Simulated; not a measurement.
System: BeSO₄ (I-4, No. 82). Method: PBEsol (plane waves, PAW).

Settings: plane-wave cutoff 500 eV, 12×12×12 k mesh, gaussian smearing 0.02 eV, scalar-relativistic PAW data made under PBE.

Cell (relaxed at this level):

Space group I-4 (No. 82); a = b = 4.535 Å, c = 6.927 Å, α = β = γ = 90.00°

| atom | site | symmetry | x | y | z |
|---|---|---|---|---|---|
| Be | 2d | -4.. | 0.5000 | 0.0000 | 0.2500 |
| S | 2a | -4.. | 0.0000 | 0.0000 | 0.0000 |
| O | 8g | 1 | 0.3661 | 0.2658 | 0.3797 |
(The calculation used a cell of 6 atoms; values per cell refer to that cell.)

### Question
Predict the band gap.

### Answer

- band gap: 7.00 eV (on the SCF k mesh)

Computed values are for the static lattice.

It cost about 6 core-minutes (a rough figure) of CPU time.
